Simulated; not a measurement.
Run on MoSe2 (P6_3/mmc, 6 atoms in the cell): dielectric-response calculation.

Method: PBEsol, default PAW files made with PBE (plane waves).

```
MoSe2
1.0
    1.63678    -2.83498     0.00000
    1.63678     2.83498     0.00000
    0.00000     0.00000    12.86535
Mo Se
2 4
Direct
  0.33333   0.66667   0.25000
  0.66667   0.33333   0.75000
  0.33333   0.66667   0.87900
  0.66667   0.33333   0.37900
  0.66667   0.33333   0.12100
  0.33333   0.66667   0.62100
```

Reference input (self-consistent single point, DFT, PBEsol, plane waves, default PAW files made with PBE): basis.ecutwfc = 420 eV; kpoints.mp_grid.grid = 9 9 2; hamiltonian.xc = pbesol; hamiltonian.pseudopotentials = {kind: paw} (the program's default PAW files); scf.occupations.method = fermi_dirac; scf.occupations.width = 0.05 eV. This run's input differs from it in these lines:

Input:
```diff
@@ -13,3 +13,3 @@
 basis:
-  ecutwfc: 420.0
+  ecutwfc: 250.0
 kpoints:
@@ -23,8 +23,4 @@
   occupations:
-    method: fermi_dirac
-    width: 0.05
-output:
-  forces: true
-  eigenvalues: true
-  stress: true
+    method: fixed
+dielectric: {}
```

Log, with long lists cut:

```
SCF iter   1: F=—  HF=-31493.623021 eV  |F-HF|=—  |Δ(HF+E_count)|=         —  Δρ=1.34e-2  dr2=1.64e-1  ethr=1.77e-3  ⟨swp⟩=4.1  Hψ=8223  notcnv=0  defer=222
all-band conjugate gradients solve this SCF's bands
preconditioner: auto → Resta (q_TF=auto, 2.612 Å⁻¹)
SCF iter   2: F=—  HF=-31493.406344 eV  |F-HF|=—  |Δ(HF+E_count)|=   2.17e-1  Δρ=5.94e-3  dr2=1.44e-2  ethr=1.78e-4  ⟨swp⟩=2.0  Hψ=5567  notcnv=0  defer=383
   [... lines left out ...]
SCF iter   6: F=—  HF=-31493.396017 eV  |F-HF|=—  |Δ(HF+E_count)|=   2.44e-5  Δρ=5.61e-5  dr2=3.30e-6  ethr=9.96e-8  ⟨swp⟩=2.2  Hψ=3217  notcnv=0  defer=102
SCF iter   7: F=—  HF=-31493.396016 eV  |F-HF|=—  |Δ(HF+E_count)|=   1.23e-6  Δρ=5.43e-6  dr2=3.13e-8  ethr=3.58e-9  ⟨swp⟩=2.0  Hψ=3385  notcnv=0  defer=102
SCF iter   8: F=—  HF=-31493.396016 eV  |F-HF|=—  |Δ(HF+E_count)|=   2.37e-8  Δρ=8.98e-7  dr2=1.23e-9  ethr=3.40e-11  ⟨swp⟩=2.0  Hψ=3574  notcnv=0  defer=102
SCF iter   9: F=-31493.396016 eV  HF=-31493.396016 eV  |F-HF|=1.46e-11  |Δ(HF+E_count)|=   1.66e-9  Δρ=2.08e-7  dr2=9.53e-11  ethr=1.00e-12  ⟨swp⟩=9.9  Hψ=8413  notcnv=0
SCF 1 converged in 9 iterations: F = -31493.396016 eV  dr2 = 9.53e-11
DFPT response loops at Γ: preconditioner auto → Resta (q_TF=auto, 2.612 Å⁻¹)  ε∞=8.3 (no band partly filled) …
── the response to a field inside a basis, on 12×12×4 k-points: an SCF that follows is theirs, and a resumed run solves both again ──
Crystal: 6 atoms, lattice volume = 119.396 Å³
Bands: 47, of which v1, the nominal top of the filled ones, is band 46 counted from 1 (45 counted from 0)
k-points: 84 of 576 (irreducible under 8 space group operations)
Initial density: handed on by an earlier stage of this run
Initial wavefunctions: pseudopotential atomic-orbital guess (no wavefunctions were taken with the density)
   [... lines left out ...]
Free energy (F): -31493.396016 eV
Fermi energy:    12.548267 eV
   [... lines left out ...]
         0.00000    0.00000    0.53863
    site 5:
         0.89940   -0.00000    0.00000
         0.00000    0.89940   -0.00000
         0.00000    0.00000    0.53863
  Z* charge neutrality: 1.222e-1 e pre-enforcement
  solved inside a basis spanned on kpoints, on 12×12×4 k-points, its susceptibility summed on 14×14×4: ε∞ is read to err by 1.7e-1, Z* by 1.1e-1 e (field_mesh …
```

The run converged in 17 iterations. 

Summary of the result:
| Item | Result |
|---|---|
| Free energy E − TS (on the zero of these files) | -31493.3960 eV |
| Top of the valence band (on the code's own zero) | 12.55 eV |
| Gap on the k-point mesh | 0.88 eV |
| ε∞ at this k-point mesh, which may be far from converged in small-gap cells (xx, yy, zz) | 16.7, 16.7, 8.31 |
| Born charges at this mesh (mean of the diagonal, e) | Mo -1.56, Mo -1.56, Se 0.78, Se 0.78, Se 0.78, Se 0.78 |

The starting cell has typed, rounded lattice constants, without a prior relaxation at this level. Its lattice was rescaled by up to half a per cent. The cutoff lies below the one recommended for these files.

Cost on one core of a shared machine: roughly 2 min.
